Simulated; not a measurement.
Base system: MoTe2 (space group P6_3/mmc, No. 194; a = 3.434 Å, c = 13.329 Å; layered, stacked along the Cartesian z axis). Axes: x lies along a and z along c of the hexagonal cell.

Level of theory: Kohn–Sham DFT with the PBEsol-D3(BJ) functional, run with PAW and 420 eV plane waves, no spin-orbit coupling.

Now apply this change: tensor shear ε_xz = +0.67 % (engineering shear γ = 0.0134); the atoms relax in the strained cell.

Task: Predict the stress tensor and what it implies for the stiffness.

Result: Stress of the strained cell less that of the base (GPa, compression positive):
```
   0.00    0.00   -0.65
   0.00    0.01    0.00
  -0.65    0.00    0.01
```

Then −Δσ/γ with γ = 2ε = 0.0134 gives relaxed-ion elastic constants: C55 ≈ 48 GPa.

Stability against distortions was not tested.
